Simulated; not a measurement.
# AlRu: response to strain

The parent structure is AlRu in the CsCl type structure (space group Pm-3m, No. 221; a = 3.0048 Å; relaxed with 0.1 eV smearing). Axes: x, y, z lie along the cube axes.

Strains are applied to the cell and any free atomic positions relax; under biaxial strain the out-of-plane vector relaxes too.

Computed with DFT with PBE, PAW potentials and a 420 eV plane-wave cutoff, scalar-relativistic without spin-orbit coupling.

Candidates:
(a) biaxial strain +2.50 %, plane normal [111], relaxed out of plane
(b) biaxial strain −1.67 %, plane normal [111], relaxed out of plane
(c) biaxial strain +1.25 %, plane normal [111], relaxed out of plane
(d) biaxial strain +0.83 %, plane normal [111], relaxed out of plane
(e) biaxial strain −2.08 %, plane normal [111], relaxed out of plane

Q: Order them by out-of-plane strain, lowest first.

A: (a) biaxial strain +2.50 %, plane normal [111], relaxed out of plane (-1.42 %), (c) biaxial strain +1.25 %, plane normal [111], relaxed out of plane (-0.75 %), (d) biaxial strain +0.83 %, plane normal [111], relaxed out of plane (-0.51 %), (b) biaxial strain −1.67 %, plane normal [111], relaxed out of plane (+1.19 %), (e) biaxial strain −2.08 %, plane normal [111], relaxed out of plane (+1.51 %)

Stability against distortions was not tested. The final runs are not spin-polarised.
